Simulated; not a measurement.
A structure of Te (trigonal selenium type start, 12-atom cell) off equilibrium:

```
CELL_PARAMETERS angstrom
     -4.60135     0.00000    -5.90006
      4.60135     0.00000    -5.90006
      0.00000    -7.96977     0.00000
ATOMIC_POSITIONS crystal
  Te 0.45498 0.21168 0.50000
  Te 0.95498 0.71168 0.50000
  Te 0.20498 0.46168 0.00000
  Te 0.70498 0.96168 0.00000
  Te 0.48084 0.85249 0.37165
  Te 0.98084 0.35249 0.37165
  Te 0.23084 0.10249 0.87165
  Te 0.73084 0.60249 0.87165
  Te 0.56417 0.43583 0.12835
  Te 0.06417 0.93583 0.12835
  Te 0.31418 0.68582 0.62835
  Te 0.81418 0.18582 0.62835
```

These are PBE+D3(BJ) (plane waves to 420 eV, PAW) values and carry that method's errors. Scalar-relativistic, without spin–orbit coupling. Its k-point mesh 3×3×3, Fermi–Dirac width 0.01 eV.

Question: What forces act on the atoms (eV/Å, in the order given), and what is the pressure?

Answer: 
| atom | Fx | Fy | Fz |
|---|---|---|---|
| Te1 | 0.176 | 0.000 | 0.000 |
| Te2 | 0.176 | 0.000 | 0.000 |
| Te3 | 0.176 | 0.000 | 0.000 |
| Te4 | 0.176 | 0.000 | 0.000 |
| Te5 | -0.088 | 0.184 | 0.003 |
| Te6 | -0.088 | 0.184 | 0.003 |
| Te7 | -0.088 | 0.184 | 0.003 |
| Te8 | -0.088 | 0.184 | 0.003 |
| Te9 | -0.088 | -0.184 | -0.003 |
| Te10 | -0.088 | -0.184 | -0.003 |
| Te11 | -0.088 | -0.184 | -0.003 |
| Te12 | -0.088 | -0.184 | -0.003 |

Pressure: -1.38 GPa.

All atoms are equivalent by the threefold screw axis of this structure, so their forces should be equal in size and lie in the xy plane. The coarse k-point mesh on this cell breaks that symmetry: the unequal sizes and the small Fz are artefacts of the mesh.
